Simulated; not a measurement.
# Step by step: formation energy of LaCuSeO (P4/nmm) from the elements

Consider the formation energy of LaCuSeO (P4/nmm) from the elements. Reaction: La (P6₃/mmc) + Se (P3₁21) + Cu (fcc) + 1/2 O2 (gas) → LaCuSeO (P4/nmm). The sign is products less reactants. The value is per atom of the solid.

LaCuSeO (P4/nmm), 8 atoms in the cell; spin state with PBE: run without spin. Conventional cell: a = b = 4.033 Å, c = 8.648 Å, α = β = γ = 90.00°.

Method: PAW, neutral cells at 0 K with nuclei at rest, on structures from PBE+D3(BJ). The program runs with its default PAW set. Other levels take these structures. The lattices are those relaxed with PBE+D3(BJ), so at other levels the solids can be strained. The runs are scalar-relativistic, without spin-orbit coupling. The d electrons get no Hubbard U.

Total energies of the cells in eV, at zero smearing width. They compare only within one column; the weights balance every element.

```tsv
cell	atoms	weight	r2SCAN+D4
LaCuSeO (P4/nmm)	8	+2	-37898.83344
La (P6₃/mmc)	4	−1	-25059.01167
Se (P3₁21)	3	−4/3	-16434.67718
Cu (fcc)	1	−4	-6631.43819
O2 (gas)	2	−2	-1131.96199
```

r2SCAN+D4: 2 × (-37898.83344) − (-25059.01167) − 4/3 × (-16434.67718) − 4 × (-6631.43819) − 2 × (-1131.96199) = -36.076 eV; dividing by 16 atoms gives -2.25 eV/atom.

What follows from the r2SCAN+D4 value: A formula unit of LaCuSeO has 4 atoms, so it forms with -2.2547 × 4 = -9.019 eV, or -870.2 kJ/mol at 96.485 kJ/mol per eV.
